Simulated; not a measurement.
Time series of an NVE run of InSb (zinc blende), cell In32Sb32, with the crystal as the starting point, held near 4 GPa, above the pressure where another phase becomes the stable one in the real material [in the run: it stayed crystalline; density 5.78 g/cm³]. Calculation: PBE (plane waves, PAW). Free energies are counted from the first row's. On the run's last frame a denser k-mesh moved the forces by 0.055 eV/Å rms, the static pressure by -0.85 GPa and the free energy by -77 meV/atom, which is about how far such values are converged.

| t (fs) | F − F0 (eV) | E_kin (eV) | P (GPa) |
|---|---|---|---|
| 0.0 | 0.000 | 2.585 | 3.97 |
| 60.0 | 0.176 | 2.410 | 3.96 |
| 120.0 | 0.318 | 2.269 | 3.93 |
| 180.0 | 0.112 | 2.474 | 3.91 |
| 240.0 | 0.211 | 2.376 | 3.91 |
| 300.0 | 0.114 | 2.472 | 3.87 |
| 360.0 | 0.206 | 2.380 | 3.85 |
| 420.0 | 0.496 | 2.091 | 3.87 |
| 480.0 | 0.084 | 2.501 | 3.85 |
| 540.0 | 0.248 | 2.338 | 3.97 |
| 600.0 | 0.116 | 2.470 | 4.02 |
| 660.0 | -0.100 | 2.686 | 4.06 |
| 720.0 | 0.188 | 2.399 | 4.04 |
| 780.0 | 0.187 | 2.399 | 4.04 |
| 840.0 | -0.090 | 2.675 | 3.99 |
| 900.0 | 0.396 | 2.191 | 4.01 |
| 960.0 | 0.073 | 2.513 | 3.90 |
| 1020.0 | 0.298 | 2.288 | 3.93 |
| 1080.0 | 0.243 | 2.344 | 3.96 |
| 1140.0 | 0.294 | 2.292 | 3.98 |
| 1200.0 | 0.141 | 2.446 | 4.03 |
| 1260.0 | 0.132 | 2.455 | 4.02 |
| 1320.0 | 0.057 | 2.529 | 4.00 |
| 1380.0 | 0.128 | 2.459 | 4.04 |
| 1440.0 | 0.121 | 2.464 | 3.93 |
| 1500.0 | 0.219 | 2.367 | 3.93 |
| 1560.0 | 0.261 | 2.326 | 3.93 |
| 1620.0 | 0.212 | 2.374 | 3.92 |
| 1680.0 | 0.219 | 2.368 | 4.00 |
| 1740.0 | 0.047 | 2.538 | 4.00 |
| 1800.0 | 0.155 | 2.432 | 4.02 |
| 1860.0 | -0.095 | 2.681 | 4.03 |
| 1920.0 | 0.339 | 2.248 | 3.98 |
| 1980.0 | 0.141 | 2.445 | 3.90 |
| 2040.0 | 0.382 | 2.204 | 3.89 |
| 2100.0 | 0.276 | 2.310 | 3.87 |
| 2160.0 | 0.138 | 2.449 | 3.92 |
| 2220.0 | 0.099 | 2.487 | 3.94 |
| 2280.0 | 0.158 | 2.428 | 3.92 |
| 2340.0 | 0.321 | 2.266 | 4.04 |
| 2400.0 | 0.007 | 2.580 | 4.02 |
| 2460.0 | 0.103 | 2.483 | 4.06 |
| 2520.0 | -0.069 | 2.655 | 4.01 |
| 2580.0 | 0.217 | 2.369 | 3.88 |
| 2640.0 | 0.388 | 2.198 | 3.82 |
| 2700.0 | 0.314 | 2.272 | 3.78 |
| 2760.0 | 0.282 | 2.304 | 3.79 |
| 2820.0 | 0.287 | 2.300 | 3.92 |
| 2880.0 | -0.179 | 2.765 | 3.95 |
| 2940.0 | 0.292 | 2.295 | 4.06 |
| 3000.0 | 0.088 | 2.499 | 4.02 |
| 3060.0 | -0.061 | 2.646 | 4.03 |
| 3120.0 | 0.239 | 2.347 | 4.02 |
| 3180.0 | -0.077 | 2.662 | 3.95 |
| 3240.0 | 0.232 | 2.354 | 3.88 |
| 3300.0 | 0.387 | 2.199 | 3.87 |
| 3360.0 | 0.105 | 2.481 | 3.80 |
| 3420.0 | 0.356 | 2.230 | 3.84 |
| 3480.0 | 0.209 | 2.377 | 3.89 |
| 3540.0 | -0.038 | 2.624 | 3.95 |
| 3600.0 | 0.315 | 2.271 | 3.97 |
| 3660.0 | 0.116 | 2.470 | 4.04 |
| 3720.0 | 0.127 | 2.459 | 4.01 |
| 3780.0 | 0.287 | 2.300 | 4.07 |
| 3840.0 | -0.111 | 2.697 | 4.01 |
| 3900.0 | 0.263 | 2.324 | 4.00 |
| 3960.0 | 0.158 | 2.428 | 3.96 |
| 4020.0 | 0.063 | 2.523 | 3.93 |
| 4080.0 | 0.478 | 2.109 | 3.92 |
| 4140.0 | 0.184 | 2.402 | 3.93 |

Question: Estimate the mean temperature and pressure of the run and judge its energy conservation.

Answer: With 3N − 3 = 189 degrees of freedom, T = 2⟨E_kin⟩/((3N − 3)k_B) = 296 ± 1 K over all steps; mean pressure 3.95 ± 0.01 GPa; F + E_kin drifts by 0.00 meV/atom per ps, negligible against the kinetic energy of 38 meV/atom.
